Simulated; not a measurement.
S on the O site (S_O) in metastable alpha Ga2O3: one set of geometries, relaxed with PBE, evaluated (PAW, plane waves to 420 eV, 500 eV under r2SCAN) with PBE, r2SCAN.

Details: 120-site cell; 2×2×2 Γ-centred k-points; start: the O site; charged states image-corrected; energies good to tenths of an eV; flagged in the runs: a host whose relaxation on this sampling wasn't shown to rest.

| quantity | PBE | r2SCAN |
|---|---|---|
| host gap (eV) | 2.40 | ___ |
| ε(+1/0) above the VBM (eV) | 0.47 | ___ |
| largest moment on one atom at charge +1 (μB) | 0.30 | ___ |
| neutral formation energy against O2 molecule in a box, S8 molecule in a box (eV) | 4.10 | ___ |

Question: Given the lower rungs, what does r2SCAN give?

Answer: 
- host gap (eV), r2SCAN: 3.08
- ε(+1/0) above the VBM (eV), r2SCAN: 0.62
- largest moment on one atom at charge +1 (μB), r2SCAN: 0.34
- neutral formation energy against O2 molecule in a box, S8 molecule in a box (eV), r2SCAN: 3.85

The program is an electronic-structure code.
